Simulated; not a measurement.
Symmetric slabs, relaxed from ideal cuts in 1x1 cells, of group IV semiconductors: surface energy (J/m²) by functional, in the program (plane waves, PAW). No starting moments were set. Silicon (110) kept the symmetry of its ideal cut, with both top atoms at the same height, so its surface chains could not buckle and its energies are those of this held structure, not of the lowest 1x1 one. All structures are PBE's; the other columns are single points with references at the same level. No spin-orbit coupling, Hubbard U or dispersion. The rows are a random draw from the class, without slabs that broke up, higher cuts of a face and adsorbates that left their site.

| system | PBE (J/m²) | r2SCAN (J/m²) |
|---|---|---|
| germanium (210), ideal cut with outer spacing 0.64 Å | 0.95 | 1.22 |
| silicon (310), ideal cut with outer spacing 0.86 Å | 1.49 | 1.76 |
| silicon (110), ideal cut with outer spacing 1.93 Å | 1.75 | 1.92 |
| germanium (221), ideal cut with outer spacing 0.48 Å | 1.00 | 1.23 |
| silicon (111), ideal cut with outer spacing 0.79 Å | 1.57 | 1.74 |
| silicon (211), ideal cut with outer spacing 1.12 Å | 1.68 | ? |
| silicon (321), ideal cut with outer spacing 0.73 Å | 1.51 | 1.74 |
| germanium (331), ideal cut with outer spacing 0.33 Å | 1.00 | 1.23 |

Q: Fit a straight line y = a·x + b by least squares to the 7 complete rows (x: PBE (J/m²); y: r2SCAN (J/m²)).

A: the means are x̄ = 1.3243 and ȳ = 1.5486; Σ(x − x̄)² = 0.65397 and Σ(x − x̄)(y − ȳ) = 0.60534, so a = 0.926 and b = ȳ − a·x̄ = 0.323. The largest residual is 0.058.

Q: What does the line predict for the withheld row, silicon (211), ideal cut with outer spacing 1.12 Å, and what did the calculation give?

A: the line gives 1.88; the calculation gave 1.90, a miss of 0.02, of the size of the fitted rows' scatter and rounding.

The program is a quantum-chemistry and plane-wave code.
